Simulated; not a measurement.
## Zr2Ni, magnetic orders

Start from Zr$_{2}$Ni (space group I4/mcm, No. 140; a = 6.423 Å, c = 5.146 Å; non-magnetic).

Each order is relaxed in cell and atoms; arrows give the starting signs on the magnetic atoms.

The values are results of DFT with PBEsol, PAW potentials and a 420 eV plane-wave cutoff, spin-orbit coupling left out, not measurements.

Notes on the quantities. space group: of the atoms, moments ignored.

| case | space group | lattice parameter a |
|---|---|---|
| base | I4/mcm (No. 140) | 6.423 Å |
| ↑↓↑↓ start, q = (1/2, 1/2, 1/2), 12 atoms | I4/mcm (No. 140) | 6.424 Å |
| ↑↓↓↑ start, q = (1/2, 1/2, 1/2), 12 atoms | I4/mcm (No. 140) | 6.424 Å |
| ↑↓ start, q = (0, 0, 0), 6 atoms | I4/mcm (No. 140) | 6.423 Å |
| non-magnetic | I4/mcm (No. 140) | 6.423 Å |
| ↑↓↑↓ start, q = (0, 1/2, 0), 12 atoms | I4/mcm (No. 140) | – |

Stability against distortions was not tested. Seeded moments were not kept for ↑↓↑↓ start, q = (1/2, 1/2, 1/2), 12 atoms, the base, ↑↓↓↑ start, q = (1/2, 1/2, 1/2), 12 atoms and ↑↓ start, q = (0, 0, 0), 6 atoms and more. All final runs are without spin polarisation.
